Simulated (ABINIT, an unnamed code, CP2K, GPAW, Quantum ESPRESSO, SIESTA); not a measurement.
Code comparison for a (100) slab of Si (cut from a parent of space group no. 227; 4 atoms in the cell)

Self-consistent single point.

```xyz
4
Lattice="3.8493 0.0000 0.0000 -3.8493 3.8493 0.0000 0.0000 0.0000 18.0828" Properties=species:S:1:pos:R:3 pbc="T T T"
Si     1.9264     0.0100     7.0595
Si    -1.9618     1.9484    11.0020
Si     0.0097     1.9050     9.7453
Si     0.0257    -0.0141     8.3589
```

Shared settings, as the unnamed code writes them: kpoints.mp_grid.grid = 8 6 1; scf.occupations.method = gaussian; scf.occupations.width = 0.1 eV. Potentials and cutoffs stand in the table.

```tsv
code	model	largest force (eV/Å)	cutoff
ABINIT	LDA (PW92), norm-conserving pseudopotentials (PseudoDojo nc-sr-04 LDA standard)	0.688	435 eV
unnamed code	LDA (PW92), default PAW files made with PBE	0.708	default
Quantum ESPRESSO	LDA (PW92), PseudoDojo standard norm-conserving (LDA) pseudopotentials	0.687	35 Ry
SIESTA	LDA PW92, numerical atomic orbitals DZP, PseudoDojo LDA standard norm-conserving potentials (rewritten from UPF to PSML)	0.789	grid 400 Ry
GPAW	LDA (Perdew-Wang 92), GPAW PAW datasets LDA (gpaw-data 1.0.1)	0.727	600 eV
CP2K	LDA (Pade form), GPW, DZVP-MOLOPT-SR-GTH basis, GTH-PADE potentials (GTH_POTENTIALS)	0.693	grid 400 Ry
```

Size of the force on each atom (eV/Å): Sizes of forces hide their directions.

```tsv
code	Si1	Si2	Si3	Si4
ABINIT	0.295	0.688	0.671	0.283
unnamed code	0.305	0.708	0.676	0.285
Quantum ESPRESSO	0.293	0.687	0.682	0.287
SIESTA	0.351	0.789	0.760	0.322
GPAW	0.316	0.727	0.684	0.288
CP2K	0.294	0.693	0.665	0.285
```

On the unnamed code's run: spin polarisation is off, though cut faces can carry moments; the slab shows no gap.

The spread over the programs that give each value: largest force within 0.102 eV/Å.

SIESTA and CP2K use small atom-centred bases, whose incompleteness enters pressures, forces and empty levels differently from a plane-wave cutoff. In the force vectors, SIESTA (by 0.107) lies more than 0.08 eV/Å from the median of the plane-wave programs.

The starting cell comes from a database of computed structures (which also holds hypothetical and non-ambient phases and stackings), without a prior relaxation at this level. The slab is cut from that crystal, and its faces are unrelaxed. Its atoms were displaced at random.

Keys are those of the unnamed code.
